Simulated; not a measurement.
As: stacking variants

Consider As in the A7 type structure (space group R-3m, No. 166; layered).

```cif
data_As2
_chemical_formula_sum 'As2'
_space_group_name_H-M_alt 'P 1'
_space_group_IT_number 1
_cell_length_a 4.18523
_cell_length_b 4.18523
_cell_length_c 4.18523
_cell_angle_alpha 53.401
_cell_angle_beta 53.401
_cell_angle_gamma 53.401
loop_
_space_group_symop_operation_xyz
  'x, y, z'
loop_
_atom_site_label
_atom_site_type_symbol
_atom_site_fract_x
_atom_site_fract_y
_atom_site_fract_z
_atom_site_occupancy
As1 As 0.22600 0.22600 0.22600 1
As2 As 0.77400 0.77400 0.77400 1
```

Each stacking is fully relaxed; shifts [u, v] are in units of the layer's in-plane vectors (at 120° in hexagonal layers), while a₁, a₂ are such vectors taken at 60°.

All numbers come from r2SCAN+rVV10 (PAW; 500 eV plane waves; scalar-relativistic without spin-orbit coupling).

Notes on the quantities. energy relative to the base: σ→0; to 0.01 eV only: unlike meshes or grids.

```tsv
case	energy relative to the base	band gap	shortest interatomic distance	density
base	0.00 eV/atom	zero	2.517 Å	5.68 g/cm³
one layer a cell, next layer shifted by (a₁+a₂)/3, start R-3m	+0.04 eV/atom	0.93 eV	2.473 Å	4.19 g/cm³
one layer a cell, next layer shifted by [0, 0], start P-3m1	0.00 eV/atom	zero	2.481 Å	4.95 g/cm³
two layers a cell, second turned by 180° and shifted by [0, 0], start P6_3mc	0.00 eV/atom	zero	___	___
two layers a cell, second turned by 180° and shifted by 2(a₁+a₂)/3, start P6_3/mmc	+0.05 eV/atom	0.99 eV	2.473 Å	4.16 g/cm³
two layers a cell, second shifted by (a₁+a₂)/3, start P-3m1	+0.03 eV/atom	0.33 eV	2.478 Å	4.48 g/cm³
```

Task: Some entries are withheld; estimate them.

Result: 
- two layers a cell, second turned by 180° and shifted by [0, 0], start P6_3mc, shortest interatomic distance: 2.486 Å
- two layers a cell, second turned by 180° and shifted by [0, 0], start P6_3mc, density: 5.11 g/cm³

No phonon test of stability was made.
